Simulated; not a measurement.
A periodic model of amorphous Ge₂₈Se₂₈Sb₃: The frame is taken from the quench, at a set temperature of 300 K (mean kinetic temperature of the stretch 283 K), run with the CHGNet potential and a short-range wall. The volume is set by the preparation, not predicted. It is a model cell: composition and starting density were chosen by hand, and all elements were melted together. The stretch lasted under a few ps.

```yaml
crystal:
  lattice:
    - [11.49047, 0.00000, 0.00000]
    - [0.00000, 11.49047, 0.00000]
    - [0.00000, 0.00000, 11.49047]
  atoms:
    - { symbol: Ge, position: [0.73943, 0.99927, 0.70128] }
    - { symbol: Ge, position: [0.22112, 0.97586, 0.22403] }
    - { symbol: Ge, position: [0.60242, 0.54748, 0.47498] }
    - { symbol: Ge, position: [0.52746, 0.75739, 0.99821] }
    - { symbol: Ge, position: [0.06753, 0.64234, 0.83582] }
    - { symbol: Ge, position: [0.11821, 0.93307, 0.60300] }
    - { symbol: Ge, position: [0.69198, 0.48949, 0.94466] }
    - { symbol: Ge, position: [0.13511, 0.16972, 0.47967] }
    - { symbol: Ge, position: [0.47636, 0.28231, 0.10228] }
    - { symbol: Ge, position: [0.46864, 0.34405, 0.68751] }
    - { symbol: Ge, position: [0.11514, 0.05300, 0.95220] }
    - { symbol: Ge, position: [0.76552, 0.84070, 0.06480] }
    - { symbol: Ge, position: [0.58462, 0.96884, 0.38508] }
    - { symbol: Ge, position: [0.76414, 0.27907, 0.09427] }
    - { symbol: Ge, position: [0.83548, 0.54606, 0.10500] }
    - { symbol: Ge, position: [0.31287, 0.43526, 0.84751] }
    - { symbol: Ge, position: [0.31882, 0.73961, 0.94072] }
    - { symbol: Ge, position: [0.12353, 0.29561, 0.24253] }
    - { symbol: Ge, position: [0.26117, 0.64741, 0.51719] }
    - { symbol: Ge, position: [0.63004, 0.58161, 0.24719] }
    - { symbol: Ge, position: [0.87216, 0.31587, 0.78969] }
    - { symbol: Ge, position: [0.66383, 0.42855, 0.72581] }
    - { symbol: Ge, position: [0.77901, 0.68764, 0.90440] }
    - { symbol: Ge, position: [0.42349, 0.07316, 0.74781] }
    - { symbol: Ge, position: [0.76581, 0.75301, 0.25816] }
    - { symbol: Ge, position: [0.11209, 0.76884, 0.15362] }
    - { symbol: Ge, position: [0.81671, 0.38905, 0.44841] }
    - { symbol: Ge, position: [0.72362, 0.05837, 0.04007] }
    - { symbol: Se, position: [0.54180, 0.91210, 0.14090] }
    - { symbol: Se, position: [0.72894, 0.81941, 0.45294] }
    - { symbol: Se, position: [0.27715, 0.28524, 0.98587] }
    - { symbol: Se, position: [0.53586, 0.12777, 0.58898] }
    - { symbol: Se, position: [0.06062, 0.36906, 0.44455] }
    - { symbol: Se, position: [0.89037, 0.11046, 0.89117] }
    - { symbol: Se, position: [0.50965, 0.54574, 0.06780] }
    - { symbol: Se, position: [0.99615, 0.83545, 0.96744] }
    - { symbol: Se, position: [0.30808, 0.16471, 0.29846] }
    - { symbol: Se, position: [0.19901, 0.13920, 0.69597] }
    - { symbol: Se, position: [0.57578, 0.36890, 0.35028] }
    - { symbol: Se, position: [0.35267, 0.83480, 0.49294] }
    - { symbol: Se, position: [0.95600, 0.38711, 0.06772] }
    - { symbol: Se, position: [0.82476, 0.22137, 0.60738] }
    - { symbol: Se, position: [0.60779, 0.79615, 0.79592] }
    - { symbol: Se, position: [0.45296, 0.55529, 0.65584] }
    - { symbol: Se, position: [0.04495, 0.87760, 0.38411] }
    - { symbol: Se, position: [0.30164, 0.96949, 0.01226] }
    - { symbol: Se, position: [0.92127, 0.88858, 0.67869] }
    - { symbol: Se, position: [0.24289, 0.76315, 0.75744] }
    - { symbol: Se, position: [0.19794, 0.58996, 0.05194] }
    - { symbol: Se, position: [0.09915, 0.44215, 0.76801] }
    - { symbol: Se, position: [0.95470, 0.63797, 0.26549] }
    - { symbol: Se, position: [0.56491, 0.19247, 0.92445] }
    - { symbol: Se, position: [0.04277, 0.08702, 0.15210] }
    - { symbol: Se, position: [0.79982, 0.55293, 0.60155] }
    - { symbol: Se, position: [0.29046, 0.55670, 0.32535] }
    - { symbol: Se, position: [0.71520, 0.13455, 0.27877] }
    - { symbol: Sb, position: [0.46407, 0.74979, 0.31256] }
    - { symbol: Sb, position: [0.35236, 0.34081, 0.44861] }
    - { symbol: Sb, position: [0.88855, 0.05395, 0.43574] }
```

These are PBE-D3(BJ), scalar-relativistic without spin-orbit coupling, PAW (unnamed code default set, large-core Se) (plane waves to 420 eV) values and carry that method's errors. Sampling: one k-point at (1/4, 1/4, 1/4); Fermi-Dirac width 0.05 eV; collinear spin, started from a total moment of 1 μB (the moments died out). One k-point is coarse where levels lie close to the Fermi energy, as here: forces can move by some tenths of an eV/Å on a denser mesh.

**Question.** What static pressure (without the ions' kinetic part) does the frame have on this sampling and cutoff?

**Answer.** 0.49 GPa

**Question.** Which atoms bear the largest forces, and how large is the r.m.s. force component?

**Answer.** Se44 (1.55 eV/Å along [0.25, 0.69, -0.68]), Ge18 (1.49 eV/Å along [0.12, 0.23, -0.97]), Ge24 (1.41 eV/Å along [-0.58, -0.53, 0.62]), Ge3 (1.41 eV/Å along [-0.37, 0.84, 0.40]), Sb57 (1.35 eV/Å along [-0.81, -0.51, -0.29]), Ge17 (1.34 eV/Å along [-0.23, 0.37, 0.90]), Se36 (1.29 eV/Å along [0.06, 0.62, 0.78]), Ge4 (1.23 eV/Å along [0.43, -0.26, -0.87]). The r.m.s. component is 0.54 eV/Å.
